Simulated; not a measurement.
Start from BaHCl (space group P4/nmm, No. 129).

Space group P4/nmm, origin choice 1 (No. 129); a = b = 4.400 Å, c = 7.237 Å, α = β = γ = 90.00°

```json
[
 {"atom": "Ba", "site": "2c", "symmetry": "4mm", "x": "0.5000", "y": "0.0000", "z": "0.2075"},
 {"atom": "H", "site": "2a", "symmetry": "-4m2", "x": "0.0000", "y": "0.0000", "z": "0.0000"},
 {"atom": "Cl", "site": "2c", "symmetry": "4mm", "x": "0.0000", "y": "0.5000", "z": "0.3462"}
]
```

Levels (PAW): r2SCAN (500 eV, no SOC); HSE06 (420 eV, no spin-orbit coupling).

Its gap is 3.79 eV with r2SCAN and 4.52 eV with HSE06.

It is then changed as follows: a negative pressure, −1 GPa.

With r2SCAN the gap becomes 3.88 eV.

**Question.** If the HSE06 correction stayed the same, what would the HSE06 gap be, and what does the HSE06 run give?

**Answer.** A rigid correction of +0.73 eV gives 4.61 eV. The HSE06 run gives 4.61 eV, so the two effects roughly add.

Single points use the geometry relaxed with r2SCAN. The hybrid gap comes from the SCF mesh plus the semilocal run's edge points and a few special points and is an upper bound. Load acts through the strain it causes; cell and atoms are relaxed under it. Stability against distortions was not tested.
